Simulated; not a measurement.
## (Na,Li)NbO3: Li₃NaNb₄O₁₂

A 20-atom cell of (Na,Li)NbO3 started in the perovskite structure, site fractions Na 0.250, Li 0.750, short-range order -0.33 among the nearest mixed sites of the first mixed sublattice (0 is random, a negative value favours unlike neighbours), space group P1 at the end, its cell sheared by up to 4° against the end member's.

These are PBE (plane waves to 420 eV, PAW) values and carry that method's errors. No spin–orbit coupling; the runs are not spin-polarised; PBE gaps are too small against experiment. Its k-point mesh 4×4×3, Fermi–Dirac width 0.01 eV.

* **volume per atom**: 11.37 Å³
* **Nb–O bonds (within 1.22 times the sum of covalent radii)**: 2.023 Å on average, from 1.869 to 2.215 (24)
* **Li–Nb bonds (within 1.22 times the sum of covalent radii)**: 3.261 Å on average, from 3.021 to 3.502 (21)
* **Li–O bonds (within 1.22 times the sum of covalent radii)**: 2.211 Å on average, from 2.130 to 2.312 (18)
* **Na–Nb bonds (within 1.22 times the sum of covalent radii)**: 3.352 Å on average, from 3.204 to 3.696 (8)
* **check of the structure type**: not passed: over a tenth of the atoms count other neighbours than the ideal type within 1.2 times their shortest bond (scaled by covalent radii), so no mixing enthalpy is given
* **PBE gap over the mesh and listed points off it**: 3.38 eV

```yaml
crystal:
  lattice:
    - [3.74093, 3.74473, -0.00104]
    - [-3.93771, 3.94213, -0.19909]
    - [0.19729, -0.19969, 7.72089]
  atoms:
    - { symbol: Li, position: [0.99980, 0.08133, 0.96005] }
    - { symbol: Li, position: [0.00263, 0.07696, 0.46122] }
    - { symbol: Na, position: [0.49572, 0.54247, 0.97724] }
    - { symbol: Li, position: [0.49630, 0.57693, 0.46052] }
    - { symbol: Nb, position: [0.50025, 0.01853, 0.24432] }
    - { symbol: Nb, position: [0.49473, 0.00373, 0.73955] }
    - { symbol: Nb, position: [0.99954, 0.51703, 0.24968] }
    - { symbol: Nb, position: [0.99737, 0.50899, 0.74117] }
    - { symbol: O, position: [0.61095, 0.97967, 0.01314] }
    - { symbol: O, position: [0.38351, 0.97047, 0.50948] }
    - { symbol: O, position: [0.91170, 0.46886, 0.01365] }
    - { symbol: O, position: [0.11373, 0.46284, 0.51080] }
    - { symbol: O, position: [0.30896, 0.67809, 0.22725] }
    - { symbol: O, position: [0.19315, 0.77588, 0.81961] }
    - { symbol: O, position: [0.69534, 0.28969, 0.32441] }
    - { symbol: O, position: [0.79991, 0.17008, 0.71068] }
    - { symbol: O, position: [0.18820, 0.17133, 0.21067] }
    - { symbol: O, position: [0.28031, 0.26104, 0.81360] }
    - { symbol: O, position: [0.80037, 0.78685, 0.32336] }
    - { symbol: O, position: [0.68465, 0.66451, 0.70560] }
```
